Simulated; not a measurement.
Worked sum: formation energy of ZnGa3As3Se (Pmm2) from the elements

This concerns the formation energy of ZnGa3As3Se (Pmm2) from the elements. Reaction: Se (P3₁21) + Zn (hcp) + 3 Ga (Cmce) + 3 As (R-3m) → ZnGa3As3Se (Pmm2). The sign is products less reactants. The value is per atom of the solid.

ZnGa3As3Se (Pmm2), 8 atoms in the cell; this is a structure built by hand that this text hasn't matched to a measured one. Conventional cell: a = 4.005 Å, b = 8.053 Å, c = 5.668 Å, α = 90.00°, β = 90.00°, γ = 90.00°.

The program with PAW potentials; structures come from PBE+D3(BJ) relaxations, nuclei static, no net charge. The program runs with its default PAW set. Other levels take these structures. The lattices are those relaxed with PBE+D3(BJ), so at other levels the solids can be strained, which adds to the spread. A D4 dispersion term was computed beside r2SCAN and is taken off here; PBEsol was run without one. The PAW files were made for PBE and serve at the other functionals too. Space groups of crystals are read within 0.01 Å.

Total energies of the cells in eV, at zero smearing width. They compare only within one column; the weights balance every element.

| cell | atoms | weight | r2SCAN | PBEsol |
|---|---|---|---|---|
| ZnGa3As3Se (Pmm2) | 8 | +3 | -34772.52061 | -34376.81021 |
| Se (P3₁21) | 3 | −1 | -16434.25153 | -16272.61948 |
| Zn (hcp) | 2 | −3/2 | -6651.34036 | -6561.81005 |
| Ga (Cmce) | 4 | −9/4 | -15161.07055 | -14972.80522 |
| As (R-3m) | 2 | −9/2 | -9729.09520 | -9626.04733 |

r2SCAN: 3 × (-34772.52061) − (-16434.25153) − 3/2 × (-6651.34036) − 9/4 × (-15161.07055) − 9/2 × (-9729.09520) = -12.963 eV; dividing by 24 atoms gives -0.54 eV/atom.

PBEsol: 3 × (-34376.81021) − (-16272.61948) − 3/2 × (-6561.81005) − 9/4 × (-14972.80522) − 9/2 × (-9626.04733) = -9.071 eV; dividing by 24 atoms gives -0.38 eV/atom.

What follows from the r2SCAN value: A formula unit of ZnGa3As3Se has 8 atoms, so it forms with -0.5401 × 8 = -4.321 eV, or -416.9 kJ/mol at 96.485 kJ/mol per eV.
